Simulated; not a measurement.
## zincblende CdTe (F-43m) under uniaxial stress along [111]

Cell and atoms are relaxed with PBEsol to each stress (compression positive); bands and masses by PBE with spin-orbit coupling, rigid bands (plane waves, PAW). Strains are changes of length against the unloaded cell.

```xyz
2
Lattice="0.0000 3.2446 3.2446 3.2446 0.0000 3.2446 3.2446 3.2446 0.0000" Properties=species:S:1:pos:R:3 pbc="T T T"
Cd     0.0000     0.0000     0.0000
Te     1.6223     1.6223     1.6223
```

| stress (GPa) | strain [111] (%) | strain [1−10] (%) | gap (eV) | mean mₑ* |
|---|---|---|---|---|
| -0.50 | 0.98 | -0.30 | 0.458 | 0.064 |
| 0 | 0 | 0 | 0.492 | 0.064 |
| 0.50 | -0.98 | 0.29 | 0.481 | 0.065 |
| 1.50 | -3.01 | 0.91 | 0.452 | 0.070 |

[111] is the direction of the load; [11−2] strains as [1−10]. Masses are conductivity masses at 300 K in electron masses, harmonic means over x, y and z.

**Question.** From the two loads next to zero, find the Young modulus and the ratio of transverse to axial strain.

**Answer.** Between -0.50 and 0.50 GPa the strain along [111] changes by -1.96 % and that along [1−10] by 0.59 %. The modulus is 1.00/0.0196 = 51 GPa and the ratio of the strains 0.30 (PBEsol, atoms relaxed).

**Question.** How fast does the gap move on either side of zero load?

**Answer.** Under tension, (0.458 − 0.492) eV over -0.50 GPa = 68 meV/GPa, or about -3.5 eV per unit strain; under compression, (0.452 − 0.492) eV over 1.50 GPa = -27 meV/GPa, or about 1.3 eV per unit strain. The two slopes part by 95 meV/GPa; gaps are resolved to about 0.01 eV, which allows 27 meV/GPa, so they differ, even in sign: the gap has a turning point near zero load.

Masses are those of dilute carriers in rigid bands with one relaxation time, without polarons. Third decimals of gaps are kept for the arithmetic. Every relaxation keeps the zincblende phase (space group R3m under this load), so a transition, a distortion that breaks the symmetry or fracture can't show.
